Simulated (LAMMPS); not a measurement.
Size series of Si (diamond structure), shape film, axis or normal [111], heated in steps at 2.5e+12 K/s, fast enough to overshoot.

Level of theory: classical MD, pair style tersoff/mod, file Si.tersoff.mod (LAMMPS).

```json
[
 {"atoms": "384", "melting temperature": "about 1750 K (steps of 51 K)"},
 {"atoms": "768", "melting temperature": "about 1950 K (steps of 51 K)"},
 {"atoms": "1152", "melting temperature": "about 2000 K (steps of 51 K)"}
]
```
